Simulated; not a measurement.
Planar faults of Pd

In-plane lattice held at the perfect crystal's; energies per fault against the perfect crystal. Materials are held in the type named, stable or not.

These are PBE (plane waves to 420 eV, PAW) values and carry that method's errors. Scalar-relativistic, without spin–orbit coupling.

```json
[
 {"fault": "extrinsic fault in 3C", "layers in the cell": "10", "energy (mJ/m²)": "140", "excess height (Å)": "+0.04"},
 {"fault": "E fault in 2H", "layers in the cell": "11", "energy (mJ/m²)": "-245", "excess height (Å)": "-0.07"},
 {"fault": "I1 fault in 2H", "layers in the cell": "12", "energy (mJ/m²)": "[?]", "excess height (Å)": "-0.03"},
 {"fault": "I2 fault in 2H", "layers in the cell": "14", "energy (mJ/m²)": "-170", "excess height (Å)": "-0.05"},
 {"fault": "intrinsic fault in 3C", "layers in the cell": "8", "energy (mJ/m²)": "140", "excess height (Å)": "+0.04"},
 {"fault": "twin boundary in 3C", "layers in the cell": "12", "energy (mJ/m²)": "70", "excess height (Å)": "+0.02"}
]
```

Question: What belongs in the gaps?

Answer: 
- I1 fault in 2H, energy (mJ/m²): -90
